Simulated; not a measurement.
Unnamed-code run on a (110) slab of SiS2 (cut from a parent of space group no. 122; 12 atoms in the cell): self-consistent single point.

Level of theory: LDA (PW92), default PAW files made with PBE (plane waves; the unnamed code).

```yaml
crystal:
  lattice:
    - [5.88263, 0.00000, 0.00000]
    - [-5.30627, 5.85433, 0.00000]
    - [0.00000, 0.00000, 20.18662]
  atoms:
    - { symbol: S, position: [0.25000, 0.76650, 0.35967] }
    - { symbol: S, position: [0.75000, 0.73350, 0.45753] }
    - { symbol: S, position: [0.25000, 0.23350, 0.34676] }
    - { symbol: S, position: [0.75000, 0.26649, 0.44462] }
    - { symbol: S, position: [0.25000, 0.26649, 0.55538] }
    - { symbol: S, position: [0.75000, 0.23350, 0.65324] }
    - { symbol: S, position: [0.25000, 0.73350, 0.54247] }
    - { symbol: S, position: [0.75000, 0.76650, 0.64032] }
    - { symbol: Si, position: [0.50000, 0.12500, 0.35322] }
    - { symbol: Si, position: [0.00000, 0.62500, 0.45107] }
    - { symbol: Si, position: [0.50000, 0.62500, 0.54892] }
    - { symbol: Si, position: [0.00000, 0.12500, 0.64677] }
```

Reference input (self-consistent single point, DFT, LDA (PW92), plane waves, default PAW files made with PBE): basis.ecutwfc = 420 eV; kpoints.mp_grid.grid = 4 3 1; hamiltonian.xc = lda; hamiltonian.pseudopotentials = {kind: paw} (the program's default PAW files); scf.occupations.method = fermi_dirac; scf.occupations.width = 0.05 eV. This run's input differs from it in these lines:

Unnamed-code input:
```diff
@@ -20,3 +20,3 @@
 basis:
-  ecutwfc: 420.0
+  ecutwfc: 295.0
 kpoints:
```

The program printed (abridged):

```
SCF iter   1: F=—  HF=-9392.389147 eV  |F-HF|=—  |Δ(HF+E_count)|=         —  Δρ=4.10e-3  dr2=1.34e-1  ethr=1.77e-3  ⟨swp⟩=8.1  Hψ=1685  notcnv=0  defer=9
all-band conjugate gradients solve this SCF's bands
preconditioner: auto → Resta (q_TF=auto, 1.833 Å⁻¹)
SCF iter   2: F=—  HF=-9392.368070 eV  |F-HF|=—  |Δ(HF+E_count)|=   2.11e-2  Δρ=1.96e-3  dr2=4.87e-2  ethr=2.10e-4  ⟨swp⟩=3.4  Hψ=611  notcnv=0  defer=27
   [... lines left out ...]
SCF iter   5: F=—  HF=-9392.359797 eV  |F-HF|=—  |Δ(HF+E_count)|=   3.02e-4  Δρ=1.24e-4  dr2=1.32e-4  ethr=3.34e-6  ⟨swp⟩=2.3  Hψ=458  notcnv=0  defer=27
SCF iter   6: F=—  HF=-9392.359808 eV  |F-HF|=—  |Δ(HF+E_count)|=   1.15e-5  Δρ=3.76e-5  dr2=1.04e-5  ethr=2.06e-7  ⟨swp⟩=2.1  Hψ=479  notcnv=0  defer=27
SCF iter   7: F=—  HF=-9392.359862 eV  |F-HF|=—  |Δ(HF+E_count)|=   5.33e-5  Δρ=9.27e-6  dr2=7.41e-7  ethr=1.62e-8  ⟨swp⟩=2.4  Hψ=522  notcnv=0  defer=27
SCF iter   8: F=-9392.359862 eV  HF=-9392.359862 eV  |F-HF|=1.31e-8  |Δ(HF+E_count)|=   4.33e-7  Δρ=2.60e-6  dr2=6.58e-8  ethr=1.56e-10  ⟨swp⟩=14.1  Hψ=1683  notcnv=0
SCF 1 converged in 8 iterations: F = -9392.359862 eV  dr2 = 6.58e-8
Free energy (F): -9392.359862 eV
Internal energy: -9392.356944 eV  (E = F + TS)
E sigma→0 (E₀):  -9392.358403 eV
Entropy (-TS):   -0.002918 eV (-0.243 meV/atom)
Fermi energy:    -2.059545 eV
--- Forces (eV/Å), atoms counted from 1 ---
  atom   1  S      0.39997894    -0.02649346    -0.36670867
  atom   2  S     -0.00499359    -0.04053260     0.18243337
  atom   3  S      2.23746751    -0.61571734    -0.44689454
  atom   4  S      0.77812763     0.10860664    -0.17297671
  atom   5  S      0.77812763     0.10860664     0.17297671
  atom   6  S      2.23746751    -0.61571734     0.44689454
  atom   7  S     -0.00499359    -0.04053260    -0.18243337
  atom   8  S      0.39997894    -0.02649346     0.36670867
  atom   9  Si    -3.27664000     0.39235149     1.40120162
   [... lines left out ...]
  atom  12  Si    -3.27664000     0.39235149    -1.40120162
--- Stress (GPa, compression-positive) ---
       -3.210261       0.565976       0.000000
        0.565976      -1.444494      -0.000000
        0.000000      -0.000000      -0.904198
  P = ⅓ Tr σ = -1.8530 GPa (-18.530 kbar)
  The stress holds the Pulay correction. Without it, at fixed plane waves, as pw.x and ABINIT print it: P = -2.2177 GPa
```

The run converged in 8 iterations. Against the reference run the free energy goes up by 22.5 meV/atom, the largest force hardly changes (3.586 to 3.585 eV/Å) and the gap on the mesh stays at 0.535 eV.

The starting cell comes from a database of computed structures (which also holds hypothetical and non-ambient phases and stackings), without a prior relaxation at this level. The slab is cut from that crystal, and its faces are unrelaxed. Its lattice was rescaled by up to half a per cent. Spin polarisation is off, though cut faces can carry moments; a gap of a slab can lie between surface states. Forces in this geometry exceed 1 eV/Å. The cutoff lies below the one recommended for these files.
